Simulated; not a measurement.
Base system: CsI in the CsCl type structure (space group Pm-3m, No. 221; a = 4.667 Å). Axes: x, y, z lie along the cube axes.

Method: DFT with PBE, PAW potentials and a 420 eV plane-wave cutoff, spin-orbit coupling left out.

Free-standing slabs (2 atom(s) a layer) normal to [110] with 15 Å of vacuum; in-plane cell held at bulk.

One change was made to it. Results:

The gap character comes out as direct at Γ; the band gap decreases by 0.31 eV (3.69 eV → 3.38 eV).

**Question.** Which of these changes matches the shifts?
(A) 2 layers
(B) 1 layer
(C) 7 layers
(D) 3 layers

**Answer.** C, 7 layers. For comparison, the band gap in the other runs: 3 layers gives 3.28 eV; 1 layer gives 2.70 eV; 2 layers gives 3.44 eV.

With I present, leaving out spin-orbit coupling can change the band edges. No phonon test of stability was made. Labels are those of the standard path for the cell's own space group.
